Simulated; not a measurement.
SnS₂ (P-3m1), r2SCAN+D4 with spin-orbit coupling, rigid bands: N_v = 4.23e20 cm⁻³ at 300 K and a hole conductivity mass of 3.94 mₑ along y (a = (3.66, 0.00, 0.00) Å; b = (-1.83, 3.17, 0.00) Å; c = (0.00, 0.00, 6.01) Å).

Task: For 1e16 holes per cm³ at 300 K, place the Fermi level, estimate the Seebeck coefficient of a parabolic band with constant τ, and give mobility and conductivity for τ = 50 fs.

Result: The level lies k_BT ln(N_v/p) = 0.275 eV above the valence-band maximum. S ≈ +(k_B/e)[ln(N_v/p) + 5/2] = 1133 μV/K, against 1125 μV/K from the full bands (mean over directions). μ = eτ/m = 22.3 cm²/(V·s) and σ = peμ = 0.0358 S/cm. τ is assumed, not computed.

Band transport and this doping are assumed; polarons and phonon drag are left out. Geometry: cell and atoms relaxed with r2SCAN+D4.
